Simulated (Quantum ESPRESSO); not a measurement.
The steps of a band-structure calculation for GeO2 (P4_2/mnm, 6 atoms in the cell) with Quantum ESPRESSO.

Level of theory: PBE, PseudoDojo standard norm-conserving (PBE) pseudopotentials (plane waves; Quantum ESPRESSO).

Step 1 (scf):

```fortran
&control
   calculation = 'scf'
   prefix = 'run'
   outdir = './work'
   pseudo_dir = './'
   tprnfor = .true.
   tstress = .true.
/
&system
   ibrav = 0
   nat = 6
   ntyp = 2
   ecutwfc = 85
   occupations = 'fixed'
   nbnd = 34
/
&electrons
   conv_thr = 1.0d-10
/
ATOMIC_SPECIES
Ge    72.6300  Ge.upf
O     15.9990  O.upf
ATOMIC_POSITIONS alat
Ge    0.5000000000    0.5000000000    0.3259560938
Ge    0.0000000000    0.0000000000    0.0000000000
O     0.6942300000    0.6942300000    0.0000000000
O     0.3057700000    0.3057700000    0.0000000000
O     0.8057700000    0.1942300000    0.3259560938
O     0.1942300000    0.8057700000    0.3259560938
K_POINTS automatic
3 3 4  0 0 0
CELL_PARAMETERS angstrom
   4.4141850000     0.0000000000     0.0000000000
   0.0000000000     4.4141850000     0.0000000000
   0.0000000000     0.0000000000     2.8776610000
```

Step 2 (bands):

```fortran
&control
   calculation = 'bands'
   prefix = 'run'
   outdir = './work'
   pseudo_dir = './'
   verbosity = 'high'
/
&system
   ibrav = 0
   nat = 6
   ntyp = 2
   ecutwfc = 85
   occupations = 'fixed'
   nbnd = 35
/
&electrons
   conv_thr = 1.0d-10
   startingwfc = 'random'
   diago_thr_init = 1.0d-6
/
ATOMIC_SPECIES
Ge    72.6300  Ge.upf
O     15.9990  O.upf
ATOMIC_POSITIONS alat
Ge    0.5000000000    0.5000000000    0.3259560938
Ge    0.0000000000    0.0000000000    0.0000000000
O     0.6942300000    0.6942300000    0.0000000000
O     0.3057700000    0.3057700000    0.0000000000
O     0.8057700000    0.1942300000    0.3259560938
O     0.1942300000    0.8057700000    0.3259560938
K_POINTS crystal_b
12
  0.00000000   0.00000000   0.00000000   7  ! G
  0.00000000   0.50000000   0.00000000   7  ! X
  0.50000000   0.50000000   0.00000000  10  ! M
  0.00000000   0.00000000   0.00000000  11  ! G
  0.00000000   0.00000000   0.50000000   7  ! Z
  0.00000000   0.50000000   0.50000000   7  ! R
  0.50000000   0.50000000   0.50000000  10  ! A
  0.00000000   0.00000000   0.50000000   1  ! Z
  0.00000000   0.50000000   0.00000000  11  ! X
  0.00000000   0.50000000   0.50000000   1  ! R
  0.50000000   0.50000000   0.00000000  11  ! M
  0.50000000   0.50000000   0.50000000   1  ! A
CELL_PARAMETERS angstrom
   4.4141850000     0.0000000000     0.0000000000
   0.0000000000     4.4141850000     0.0000000000
   0.0000000000     0.0000000000     2.8776610000
```

Step 3 (bands.x):

```fortran
&bands
   prefix = 'run'
   outdir = './work'
   filband = 'bands.dat'
   lsym = .false.
/
```

Output of bands (abridged):

```
     Atomic positions and unit cell read from directory:
     ./work/run.save/

     Message from routine setup:
     using ibrav=0 with symmetry is DISCOURAGED, use correct ibrav instead
     G-vector sticks info
     --------------------
     sticks:   dense  smooth     PW     G-vecs:    dense   smooth      PW
     Sum        1885    1885    553                40011    40011    6425

     bravais-lattice index     =            0
   [... lines left out ...]
     unit-cell volume          =     378.3879 (a.u.)^3
   [... lines left out ...]
        k(    2) = (   0.0000000   0.0714286   0.0000000), wk =   0.0238095
        k(    3) = (   0.0000000   0.1428571   0.0000000), wk =   0.0238095
   [... 81 lines left out ...]

     Dense  grid:    40011 G-vectors     FFT dimensions: (  50,  50,  32)

     The potential is recalculated from file :
     ./work/run.save/charge-density

     Band Structure Calculation
     Davidson diagonalization with overlap

     ethr =  1.00E-06,  avg # of iterations = 29.2

     End of band structure calculation

          k = 0.0000 0.0000 0.0000 (  5023 PWs)   bands (ev):

   -13.6301 -13.4129 -13.2781 -13.2696 -13.2696 -13.1932 -13.1873 -13.1640
   -13.1640 -13.1490  -9.9142  -6.9225  -6.9225  -6.0800   0.8339   5.6444
     5.6444   6.2046   6.5647   7.7563   8.6740   9.0608   9.0608  10.2812
    10.2812  11.0977  12.8211  16.9259  18.1146  18.1146  21.3269  21.8702
    23.6613  23.6613  25.1047

          k = 0.0000 0.0714 0.0000 (  5001 PWs)   bands (ev):

   -13.6273 -13.4151 -13.2776 -13.2695 -13.2695 -13.1954 -13.1868 -13.1642
   -13.1642 -13.1494  -9.8908  -7.0185  -6.9035  -6.0377   0.8746   5.5059
     5.6759   6.2259   6.6158   7.8445   8.5912   9.0668   9.1079  10.1390
    10.2800  11.0633  12.9659  16.9299  18.1345  18.1352  21.3783  21.9723
    23.5849  23.6000  25.1114

   [... 82 blocks of this kind left out ...]
```

Output of bands.x (abridged):

```
     Reading xml data from directory:

     ./work/run.save/

     G-vector sticks info
     --------------------
     sticks:   dense  smooth     PW     G-vecs:    dense   smooth      PW
     Sum        1885    1885    553                40011    40011    6425

     Reading collected, re-writing distributed wavefunctions
     high-symmetry point:  0.0000 0.0000 0.0000   x coordinate   0.0000
     high-symmetry point:  0.0000 0.5000 0.0000   x coordinate   0.5000
     high-symmetry point:  0.5000 0.5000 0.0000   x coordinate   1.0000
     high-symmetry point:  0.0000 0.0000 0.0000   x coordinate   1.7071
     high-symmetry point:  0.0000 0.0000 0.7670   x coordinate   2.4741
     high-symmetry point:  0.0000 0.5000 0.7670   x coordinate   2.9741
     high-symmetry point:  0.5000 0.5000 0.7670   x coordinate   3.4741
     high-symmetry point:  0.0000 0.0000 0.7670   x coordinate   4.1812
     high-symmetry point:  0.0000 0.5000 0.0000   x coordinate   4.1812
     high-symmetry point:  0.0000 0.5000 0.7670   x coordinate   4.9482
     high-symmetry point:  0.5000 0.5000 0.0000   x coordinate   4.9482
     high-symmetry point:  0.5000 0.5000 0.7670   x coordinate   5.7151

     Plottable bands (eV) written to file bands.dat.gnu
     Bands written to file bands.dat

   JOB DONE.
```

The gap along the path is 1.72 eV.

The starting cell comes from a database of computed structures (which also holds hypothetical and non-ambient phases and stackings), without a prior relaxation at this level. Its lattice was rescaled by a random factor within 2.5 % of one.
